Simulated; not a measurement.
Start from a 10-atom supercell of LaAlO$_{3}$ (space group R-3c, No. 167; a = 5.412 Å, c = 13.193 Å (hexagonal axes)) at its relaxed geometry.

Computed with plane-wave PAW DFT at the PBE level (unnamed code 420 eV), spin-orbit coupling left out, earlier PAW set.

One neutral defect a cell, atoms relaxed at fixed cell.

One change was made to it. Results:

| quantity | base | after |
|---|---|---|
| pressure | 0.0 GPa | -4.7 GPa |
| largest displacement of a host atom from its site in the perfect cell | – | 0.22 Å |

### Question
Which change produced these results?
(A) La on a Al site (antisite)
(B) La vacancy, symmetric start
(C) O on a La site (antisite)
(D) H interstitial (started 1.62 Å from the nearest host atom)

### Answer
C, O on a La site (antisite). For comparison, the pressure in the other runs: H interstitial (started 1.62 Å from the nearest host atom) gives 7.0 GPa; La vacancy, symmetric start gives -6.4 GPa; La on a Al site (antisite) gives 58.9 GPa.

Other magnetic orders, which the real material may have, were not ruled out. The cell is small, so the values are those of an ordered compound at a high defect concentration; dilute-limit values will differ. The mesh was chosen for an insulator and is coarse for the gapless case. Defects with a symmetric start kept the site's symmetry and may sit on a saddle; the others started slightly shaken. Starting moments died away, wholly or in part, for H interstitial (started 1.62 Å from the nearest host atom) and La on a Al site (antisite); another magnetic solution may exist.
